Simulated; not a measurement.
Base system: LiBr in the rock salt structure (space group Fm-3m, No. 225; a = 5.511 Å). Axes: x, y, z lie along the cube axes.

Method: PBE (plane waves to 420 eV, PAW, spin-orbit coupling left out).

One thing is altered: uniaxial strain ε_xx = +3.82 %, all other strain components held at zero; the atoms relax in the strained cell.

Problem. Predict the stress tensor and what it implies for the stiffness.

Solution. Stress of the strained cell less that of the base (GPa, compression positive):
```
  -1.25    0.00    0.00
   0.00   -0.61    0.00
   0.00    0.00   -0.61
```

Then −Δσ_ii/ε with ε = 0.0382 gives secant stiffness values (nonlinear terms included at this strain): C11 ≈ 33 GPa, C12 ≈ 16 GPa and C13 ≈ 16 GPa.

No phonon test of stability was made.

The program is a first-principles code.
